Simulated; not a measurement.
Start of a relaxation of (C)4/(BN)14 zinc blende (110) superlattice on C:

```yaml
crystal:
  lattice:
    - [2.52547, 0.00000, 0.00000]
    - [0.00000, 3.57155, 0.00000]
    - [0.00000, 0.00000, 23.23430]
  atoms:
    - { symbol: C, position: [0.00000, 0.00000, 0.00000] }
    - { symbol: C, position: [0.50000, 0.25000, 0.00000] }
    - { symbol: C, position: [0.50000, 0.50000, 0.05435] }
    - { symbol: C, position: [0.00000, 0.75000, 0.05435] }
    - { symbol: C, position: [0.00000, 0.00000, 0.10870] }
    - { symbol: C, position: [0.50000, 0.25000, 0.10870] }
    - { symbol: C, position: [0.50000, 0.50000, 0.16304] }
    - { symbol: C, position: [0.00000, 0.75000, 0.16304] }
    - { symbol: B, position: [0.00000, 0.00000, 0.21817] }
    - { symbol: N, position: [0.50000, 0.25000, 0.21817] }
    - { symbol: B, position: [0.50000, 0.50000, 0.27407] }
    - { symbol: N, position: [0.00000, 0.75000, 0.27407] }
    - { symbol: B, position: [0.00000, 0.00000, 0.32997] }
    - { symbol: N, position: [0.50000, 0.25000, 0.32997] }
    - { symbol: B, position: [0.50000, 0.50000, 0.38587] }
    - { symbol: N, position: [0.00000, 0.75000, 0.38587] }
    - { symbol: B, position: [0.00000, 0.00000, 0.44177] }
    - { symbol: N, position: [0.50000, 0.25000, 0.44177] }
    - { symbol: B, position: [0.50000, 0.50000, 0.49767] }
    - { symbol: N, position: [0.00000, 0.75000, 0.49767] }
    - { symbol: B, position: [0.00000, 0.00000, 0.55357] }
    - { symbol: N, position: [0.50000, 0.25000, 0.55357] }
    - { symbol: B, position: [0.50000, 0.50000, 0.60947] }
    - { symbol: N, position: [0.00000, 0.75000, 0.60947] }
    - { symbol: B, position: [0.00000, 0.00000, 0.66537] }
    - { symbol: N, position: [0.50000, 0.25000, 0.66537] }
    - { symbol: B, position: [0.50000, 0.50000, 0.72127] }
    - { symbol: N, position: [0.00000, 0.75000, 0.72127] }
    - { symbol: B, position: [0.00000, 0.00000, 0.77717] }
    - { symbol: N, position: [0.50000, 0.25000, 0.77717] }
    - { symbol: B, position: [0.50000, 0.50000, 0.83307] }
    - { symbol: N, position: [0.00000, 0.75000, 0.83307] }
    - { symbol: B, position: [0.00000, 0.00000, 0.88898] }
    - { symbol: N, position: [0.50000, 0.25000, 0.88898] }
    - { symbol: B, position: [0.50000, 0.50000, 0.94488] }
    - { symbol: N, position: [0.00000, 0.75000, 0.94488] }
```

The numbers are results of PBE (plane waves to 420 eV, PAW), not measurements. Spin–orbit coupling is left out. Its k-point mesh 9×7×1, Fermi–Dirac width 0.01 eV.

Held fixed: cell quantities a, b, angles; free forces relaxed under 0.02 eV/Å.

Task: What does it relax into, and how much energy is released?

Result: The energy falls by 0.202 eV, and the end has space group Pmn2_1, which the start had and the run cannot lower.

```yaml
crystal:
  lattice:
    - [2.52547, 0.00000, 0.00000]
    - [0.00000, 3.57155, 0.00000]
    - [0.00000, 0.00000, 23.08503]
  atoms:
    - { symbol: C, position: [0.00000, 0.98402, 0.99973] }
    - { symbol: C, position: [0.50000, 0.23016, 0.99991] }
    - { symbol: C, position: [0.50000, 0.47795, 0.05450] }
    - { symbol: C, position: [0.00000, 0.72712, 0.05372] }
    - { symbol: C, position: [0.00000, 0.97795, 0.10855] }
    - { symbol: C, position: [0.50000, 0.22712, 0.10932] }
    - { symbol: C, position: [0.50000, 0.48402, 0.16331] }
    - { symbol: C, position: [0.00000, 0.73016, 0.16314] }
    - { symbol: B, position: [0.00000, 0.99748, 0.21922] }
    - { symbol: N, position: [0.50000, 0.25448, 0.21903] }
    - { symbol: B, position: [0.50000, 0.50715, 0.27503] }
    - { symbol: N, position: [0.00000, 0.75701, 0.27560] }
    - { symbol: B, position: [0.00000, 0.00598, 0.33095] }
    - { symbol: N, position: [0.50000, 0.25647, 0.33068] }
    - { symbol: B, position: [0.50000, 0.50637, 0.38651] }
    - { symbol: N, position: [0.00000, 0.75684, 0.38664] }
    - { symbol: B, position: [0.00000, 0.00618, 0.44229] }
    - { symbol: N, position: [0.50000, 0.25674, 0.44223] }
    - { symbol: B, position: [0.50000, 0.50626, 0.49795] }
    - { symbol: N, position: [0.00000, 0.75678, 0.49798] }
    - { symbol: B, position: [0.00000, 0.00623, 0.55368] }
    - { symbol: N, position: [0.50000, 0.25677, 0.55366] }
    - { symbol: B, position: [0.50000, 0.50623, 0.60937] }
    - { symbol: N, position: [0.00000, 0.75677, 0.60938] }
    - { symbol: B, position: [0.00000, 0.00626, 0.66509] }
    - { symbol: N, position: [0.50000, 0.25678, 0.66506] }
    - { symbol: B, position: [0.50000, 0.50618, 0.72076] }
    - { symbol: N, position: [0.00000, 0.75674, 0.72082] }
    - { symbol: B, position: [0.00000, 0.00637, 0.77653] }
    - { symbol: N, position: [0.50000, 0.25684, 0.77641] }
    - { symbol: B, position: [0.50000, 0.50598, 0.83209] }
    - { symbol: N, position: [0.00000, 0.75647, 0.83236] }
    - { symbol: B, position: [0.00000, 0.00715, 0.88801] }
    - { symbol: N, position: [0.50000, 0.25701, 0.88745] }
    - { symbol: B, position: [0.50000, 0.49748, 0.94382] }
    - { symbol: N, position: [0.00000, 0.75448, 0.94401] }
```
